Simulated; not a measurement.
Consider the following.

Host crystal: monolayer 1H WS2, with a band gap (PBE, scalar-relativistic without spin-orbit coupling).

End structure of CH4 on monolayer 1H WS2, one in a 3x3 cell, started at the site 'over W at depth 1.6 Å':

```yaml
crystal:
  lattice:
    - [9.56220, 0.00000, 0.00000]
    - [-4.78110, 8.28111, 0.00000]
    - [0.00000, 0.00000, 22.50000]
  atoms:
    - { symbol: W, position: [0.11111, 0.22221, 0.49993] }
    - { symbol: W, position: [0.11117, 0.55549, 0.49997] }
    - { symbol: W, position: [0.11116, 0.88900, 0.49999] }
    - { symbol: W, position: [0.44432, 0.22215, 0.49998] }
    - { symbol: W, position: [0.44444, 0.55556, 0.50000] }
    - { symbol: W, position: [0.44444, 0.88890, 0.49998] }
    - { symbol: W, position: [0.77784, 0.22215, 0.49999] }
    - { symbol: W, position: [0.77779, 0.55555, 0.50006] }
    - { symbol: W, position: [0.77786, 0.88901, 0.49998] }
    - { symbol: S, position: [0.22219, 0.11116, 0.56959] }
    - { symbol: S, position: [0.22225, 0.44440, 0.56957] }
    - { symbol: S, position: [0.22219, 0.77774, 0.56959] }
    - { symbol: S, position: [0.55555, 0.11114, 0.56959] }
    - { symbol: S, position: [0.55540, 0.44437, 0.56965] }
    - { symbol: S, position: [0.55559, 0.77777, 0.56960] }
    - { symbol: S, position: [0.88897, 0.11113, 0.56958] }
    - { symbol: S, position: [0.88898, 0.44436, 0.56963] }
    - { symbol: S, position: [0.88896, 0.77791, 0.56964] }
    - { symbol: S, position: [0.22222, 0.11108, 0.43031] }
    - { symbol: S, position: [0.22229, 0.44448, 0.43033] }
    - { symbol: S, position: [0.22217, 0.77776, 0.43039] }
    - { symbol: S, position: [0.55557, 0.11116, 0.43038] }
    - { symbol: S, position: [0.55563, 0.44444, 0.43042] }
    - { symbol: S, position: [0.55562, 0.77782, 0.43039] }
    - { symbol: S, position: [0.88887, 0.11111, 0.43031] }
    - { symbol: S, position: [0.88885, 0.44445, 0.43041] }
    - { symbol: S, position: [0.88887, 0.77772, 0.43041] }
    - { symbol: C, position: [0.11142, 0.22139, 0.71725] }
    - { symbol: H, position: [0.23341, 0.25984, 0.70099] }
    - { symbol: H, position: [0.07349, 0.30547, 0.70115] }
    - { symbol: H, position: [0.02787, 0.09993, 0.70052] }
    - { symbol: H, position: [0.11092, 0.22032, 0.76592] }
```

Slab: 32 atoms; k 2x2x1, smearing 0.01 eV, dipole-corrected; 1 atoms held, the rest relaxed; no symmetry held; no spin, no spin-orbit, no U. At the end no host atom lies within bonding distance. In D3-corrected PBE it is, or lies within 0.03 eV of, the lowest of the starts that converged.

A negative adsorption energy means that the adsorbate is more stable on the surface than in its reference.

Task: Predict the adsorption energy against CH4(g) from the program with PBE with D3(BJ) dispersion.

Result: -0.15 eV

Task: What is the computed change of the step from the bottom to the top vacuum level, against the clean slab (PBE with D3(BJ) dispersion)?

Result: -0.026 eV
